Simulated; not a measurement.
Time series of an NVE run of W (bcc), cell W54, started from the crystal, held near 2 GPa [in the run: it stayed crystalline; density 18.93 g/cm³, volume +2 % from the start crystal's]. The numbers are results of PBE (plane waves, PAW), not measurements. Free energies are counted from the first row's. On the run's last frame a denser k-mesh moved the forces by 0.087 eV/Å rms, the static pressure by -0.23 GPa and the free energy by 4 meV/atom, which is about how far such values are converged.

| t (fs) | F − F0 (eV) | E_kin (eV) | P (GPa) |
|---|---|---|---|
| 0.0 | 0.000 | 2.169 | 1.81 |
| 84.0 | 0.234 | 1.935 | 1.92 |
| 168.0 | 0.079 | 2.090 | 1.86 |
| 252.0 | -0.095 | 2.264 | 1.77 |
| 336.0 | 0.323 | 1.846 | 1.93 |
| 420.0 | -0.127 | 2.295 | 1.80 |
| 504.0 | 0.170 | 1.999 | 1.88 |
| 588.0 | 0.202 | 1.967 | 1.95 |
| 672.0 | 0.091 | 2.078 | 1.82 |
| 756.0 | 0.189 | 1.980 | 1.96 |
| 840.0 | 0.143 | 2.026 | 1.94 |
| 924.0 | 0.038 | 2.130 | 1.84 |
| 1008.0 | 0.038 | 2.130 | 1.89 |
| 1092.0 | 0.048 | 2.120 | 1.77 |
| 1176.0 | 0.116 | 2.052 | 1.90 |
| 1260.0 | 0.250 | 1.919 | 1.95 |
| 1344.0 | 0.088 | 2.081 | 1.86 |
| 1428.0 | 0.067 | 2.101 | 1.90 |
| 1512.0 | 0.484 | 1.686 | 1.99 |
| 1596.0 | 0.142 | 2.027 | 1.97 |
| 1680.0 | 0.353 | 1.816 | 1.99 |
| 1764.0 | -0.121 | 2.289 | 1.77 |
| 1848.0 | 0.032 | 2.137 | 1.84 |
| 1932.0 | 0.297 | 1.872 | 1.92 |
| 2016.0 | 0.123 | 2.046 | 1.90 |
| 2100.0 | -0.019 | 2.186 | 1.80 |
| 2184.0 | -0.077 | 2.245 | 1.81 |
| 2268.0 | 0.076 | 2.092 | 1.83 |
| 2352.0 | 0.257 | 1.911 | 1.94 |
| 2436.0 | 0.069 | 2.099 | 1.84 |
| 2520.0 | -0.054 | 2.222 | 1.80 |
| 2604.0 | -0.060 | 2.227 | 1.85 |
| 2688.0 | 0.356 | 1.812 | 1.95 |
| 2772.0 | -0.046 | 2.213 | 1.85 |
| 2856.0 | -0.036 | 2.204 | 1.79 |
| 2940.0 | 0.018 | 2.150 | 1.84 |
| 3024.0 | 0.194 | 1.975 | 1.92 |
| 3108.0 | 0.457 | 1.712 | 1.97 |
| 3192.0 | 0.038 | 2.130 | 1.89 |
| 3276.0 | 0.331 | 1.838 | 1.97 |
| 3360.0 | 0.252 | 1.917 | 2.00 |
| 3444.0 | 0.177 | 1.992 | 1.92 |
| 3528.0 | 0.108 | 2.060 | 1.86 |
| 3612.0 | 0.078 | 2.090 | 1.86 |
| 3696.0 | -0.058 | 2.225 | 1.76 |
| 3780.0 | 0.012 | 2.155 | 1.88 |
| 3864.0 | 0.018 | 2.149 | 1.82 |
| 3948.0 | 0.208 | 1.960 | 1.89 |
| 4032.0 | 0.137 | 2.030 | 1.88 |
| 4116.0 | -0.062 | 2.229 | 1.81 |
| 4200.0 | -0.095 | 2.262 | 1.81 |
| 4284.0 | 0.349 | 1.819 | 1.90 |
| 4368.0 | -0.134 | 2.301 | 1.77 |
| 4452.0 | 0.208 | 1.960 | 1.88 |
| 4536.0 | -0.240 | 2.407 | 1.75 |
| 4620.0 | 0.065 | 2.102 | 1.82 |
| 4704.0 | 0.162 | 2.006 | 1.84 |
| 4788.0 | -0.105 | 2.272 | 1.79 |
| 4872.0 | 0.204 | 1.964 | 1.89 |
| 4956.0 | 0.210 | 1.958 | 1.91 |
| 5040.0 | -0.038 | 2.205 | 1.80 |
| 5124.0 | 0.234 | 1.934 | 1.94 |
| 5208.0 | -0.023 | 2.190 | 1.85 |
| 5292.0 | 0.081 | 2.086 | 1.85 |
| 5376.0 | -0.053 | 2.220 | 1.79 |
| 5460.0 | 0.024 | 2.143 | 1.77 |
| 5544.0 | 0.096 | 2.071 | 1.90 |
| 5628.0 | 0.261 | 1.907 | 1.93 |
| 5712.0 | -0.136 | 2.303 | 1.79 |
| 5796.0 | 0.225 | 1.943 | 1.91 |
| 5880.0 | 0.421 | 1.747 | 1.95 |

### Question
Estimate the mean temperature and pressure of the run and judge its energy conservation.

### Answer
With 3N − 3 = 159 degrees of freedom, T = 2⟨E_kin⟩/((3N − 3)k_B) = 305 K over all steps; mean pressure 1.86 GPa; F + E_kin drifts by 0.00 meV/atom per ps, negligible against the kinetic energy of 39 meV/atom.
